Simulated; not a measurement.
## Effect of biaxial strain −3.00 %, plane normal [001], relaxed out of plane on Sr

Take Sr in the fcc (Cu type) structure (space group Fm-3m, No. 225; a = 6.029 Å) as the base. Axes: x, y, z lie along the cube axes.

One thing is altered: compressive biaxial strain of 3.00 % in the plane normal to [001], as in epitaxy on a mismatched substrate; the out-of-plane cell vector and the atoms relax.

Calculations: PBE, spin-orbit coupling left out. Γ-centred 13×13×13 mesh, Fermi–Dirac width 0.05 eV.

| quantity | base | changed | shift |
|---|---|---|---|
| volume per atom | 54.78 Å³ | 53.43 Å³ | -1.35 Å³ |
| space group | Fm-3m (No. 225) | I4/mmm (No. 139) | – |
| energy relative to the base (free energy F) | 0 meV/atom | +4.2 meV/atom | +4.2 meV/atom |
| pressure (mean of the normal stresses, compression positive) | 0.0 GPa | 0.3 GPa | +0.3 GPa |
| band gap | zero | zero | – |
| out-of-plane strain (rough) | – | +3.66 % | – |
| mean in-plane stress (compression positive) (rough) | – | +0.4 GPa | – |

Final structure (turned so that z lies along the plane normal):

```yaml
crystal:
  lattice:
    - [4.13520, 0.00000, 0.00000]
    - [0.00000, 4.13520, 0.00000]
    - [2.06760, -2.06760, 3.12479]
  atoms:
    - { symbol: Sr, position: [0.00000, 0.00000, 0.00000] }
```

Without a gap, meshes like the base's 13×13×13 leave anisotropic stresses uncertain by several tenths of a GPa, and small strain energies with them. Stability against distortions was not tested.
